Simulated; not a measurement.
An input for the program (r2SCAN) and the part of its output that reports the quasi-harmonic study. Lengths are of the primitive cell. The table's rows above 475 K are left out here. Above 850 K the study found no equilibrium volume within reach of its cells, and the error estimates under the table cover the left-out temperatures too.

Input:
```yaml
crystal:
  lattice:
    - [0.0, 3.1444906791, 3.1444906791]
    - [3.1444906791, 0.0, 3.1444906791]
    - [3.1444906791, 3.1444906791, 0.0]
  atoms:
    - { symbol: K, position: [0.0, 0.0, 0.0] }
    - { symbol: Cl, position: [0.5, 0.5, 0.5] }
kpoints:
  mp_grid: { grid: [9, 9, 9] }
hamiltonian:
  xc: r2scan
  pseudopotentials: { kind: paw }
scf:
  occupations: { method: fixed }
phonons:
  method: fd
  qmesh: [3, 3, 3]
  temperatures: { t_max: 1000, t_step: 25 }
  thermal_expansion: {}
checkpoint:
  write: run
```

```
--- Thermal expansion: 14 cells in 4 rounds, 0 GPa ---
  no lower state was reached at cell 4
  without vibrations: a 4.44986, b 4.44986, c 4.44986 Å, V 62.3051 Å³, B 19.15 GPa
  at 0 K: a 4.46468, b 4.46468, c 4.46468 Å, V 62.9298 Å³, B 18.52 GPa
  zero-point expansion: a +0.333, b +0.333, c +0.333, V +1.003 %
      T/K        a/Å        b/Å        c/Å       V/Å³ | expansion of a, b, c, V (1e-6/K)   | that of V in the mean from 25 °C | C_P, C_V (J/mol K of the cell) | B_T, B_S (GPa)
     0.00    4.46468    4.46468    4.46468    62.9298 |    0.00    0.00    0.00    0.00 |   87.83 |     0.000     0.000 |    18.52    18.52
   100.00    4.47070    4.47070    4.47070    63.1848 |   29.06   29.06   29.06   87.17 |  112.24 |    40.073    39.556 |    17.88    18.11
   200.00    4.48622    4.48622    4.48622    63.8448 |   38.49   38.49   38.49  115.46 |  122.53 |    48.757    47.045 |    16.71    17.31
   298.15    4.50435    4.50435    4.50435    64.6220 |   43.56   43.56   43.56  130.69 |       - |    51.699    48.629 |    15.49    16.47
   375.00    4.52013    4.52013    4.52013    65.3038 |   47.55   47.55   47.55  142.64 |  137.28 |    53.458    49.114 |    14.48    15.76
   475.00    4.54304    4.54304    4.54304    66.3017 |   53.87   53.87   53.87  161.60 |  146.98 |    55.886    49.428 |    13.04    14.74
  the static fit leaves 0.001 meV an atom of the energies and, of the stresses, 0.000 GPa of each cell's largest along a strain (root mean squares over the cells), whose Pulay part it has at -0.006 GPa
  vibrations' free energy: its fit leaves 0.0131 meV an atom at the most
  the electrons' free energy at temperature is not in it: every band gap is over 1.03 eV
  free energies summed between the sampled wave vectors
  estimated error of the fitted expansion in any direction: up to 235.911e-6/K, at 850 K (an estimate, not a bound: it was exceeded on models of known expansion)
  by sums over the sampled wave vectors an expansion of the volume parts by up to 506.45e-6/K
  by a static energy of one degree less an expansion of the volume parts by up to 197.42e-6/K
  the FFT grids of the static calculations differ: 36 × 36 × 36, 40 × 40 × 40
  band gaps on the cells' k-points are 5.185 to 5.933 eV
```

Warnings of the run: thermal_expansion_settings.

Cost: very roughly 4 core-hours.

Whether this phase is the stable one at each condition was not tested.

The PAW data sets were generated under PBE and serve the other functionals too.

The program is a quantum-chemistry and plane-wave code.
